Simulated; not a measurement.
Symmetric slabs, relaxed from ideal cuts in 1x1 cells, of elemental solids: surface energy (J/m²) by functional, in the program (plane waves, PAW). All structures are PBE's; the other columns are single points with references at the same level. No spin-orbit coupling, Hubbard U or dispersion.

```
system                                                               PBE   LDA  PBEsol  RPBE  r2SCAN
------------------------------------------------------------------  ----  ----  ------  ----  ------
hcp Lu (0001), ideal cut with outer spacing 2.73 Å                  1.15  1.32    1.28     –    1.29
hcp Sc (0001), ideal cut with outer spacing 2.58 Å                  1.26  1.41    1.37  1.18    1.38
hcp Os (10-11), ideal cut with outer spacing 0.35 Å                 3.47  4.03    3.90     ?    3.74
hcp Co, ferromagnetic (21-30), ideal cut with outer spacing 0.27 Å  2.50     ?    2.93  2.22       –
bcc Rb (111), ideal cut with outer spacing 1.64 Å                   0.10     ?    0.12     ?    0.11
hcp Zr (11-21), ideal cut with outer spacing 0.77 Å                 1.74  1.96    1.91     ?    1.85
beta tin (100), ideal cut with outer spacing 2.97 Å                 0.42  0.59    0.54  0.33    0.51
hcp Tl (11-21), ideal cut with outer spacing 0.85 Å                 0.30     ?    0.40  0.20    0.37
beta tin (101), ideal cut with outer spacing 0.71 Å                 0.38  0.48    0.46  0.31    0.41
hcp Be (10-10), ideal cut with outer spacing 0.65 Å                 1.92  2.15    2.09  1.79    1.98
fcc Ag (100), ideal cut with outer spacing 2.07 Å                   0.82  1.27    1.11  0.61    1.01
hcp Ru (31-40), ideal cut with outer spacing 0.22 Å                 3.29  3.96    3.77  3.02    3.54
```

Q: Some entries are withheld; supply them.

A: 
- hcp Os (10-11), ideal cut with outer spacing 0.35 Å, RPBE: 3.25
- hcp Co, ferromagnetic (21-30), ideal cut with outer spacing 0.27 Å, LDA: 3.18
- bcc Rb (111), ideal cut with outer spacing 1.64 Å, LDA: 0.12
- bcc Rb (111), ideal cut with outer spacing 1.64 Å, RPBE: 0.09
- hcp Zr (11-21), ideal cut with outer spacing 0.77 Å, RPBE: 1.61
- hcp Tl (11-21), ideal cut with outer spacing 0.85 Å, LDA: 0.46

The rows are a random draw from the class, without slabs that broke up, higher cuts of a face and adsorbates that left their site. Mean shift from PBE over these rows: LDA 0.30 J/m² (from 0.02 to 0.68, 12 rows); PBEsol 0.21 J/m² (from 0.01 to 0.48, 12 rows); RPBE -0.15 J/m² (from -0.28 to -0.02, 11 rows); r2SCAN 0.12 J/m² (from 0.01 to 0.27, 11 rows).

The program is a quantum-chemistry and plane-wave code.
